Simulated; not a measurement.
# Ga on the Zn site (Ga_Zn) in an ordered model of crystalline InGaZnO4 (ordered Ga and Zn layers)

These are PBE, PAW (plane waves to 420 eV) values and carry that method's errors. The supercell holds 189 host sites (3×3×1 repeats of a cell of 21 atoms), with a 2×2×1 Γ-centred k-point sampling for the final energies. Site at the start: the Zn site. Finite-size correction: monopole term and site-potential alignment. Dielectric constants: PBE linear response of the host. Host gap at this level: 1.11 eV. Finite-size and sampling errors can reach tenths of an eV here. Levels are measured in PBE's own, too narrow, gap. Spin–orbit coupling is left out. Each state is the lowest found from its start.

Charges with a result: +1, 0, −1. Others weren't obtained, and one of them could lie lower, also by skipping a charge.

```csv
charge,moment (μB),point group,largest move off a lattice site (Å),image correction with alignment (eV)
+1,not spin-polarised,C3v,0.11,0.09
0*,quenched,C3v,0.11,–
−1*,not spin-polarised,–,0.11,–
```

* At this level the carrier isn't localised at the defect: at charge 0 electrons occupy the conduction band; at charge −1 electrons occupy the conduction band. Such a state is shallow or no state of the defect, and this cell gives it no level.

Point groups are those of the whole cell at tolerances of 0.03 and 0.1 Å ("near" where only the looser one holds); none is given for unsettled states.

Starting moments that weren't kept: charge 0 began with 1 μB and ended with 0.0.

Flagged in the runs: a doubtful potential alignment, a host whose relaxation on this sampling wasn't shown to rest.

All states together cost roughly 3 core-hours.
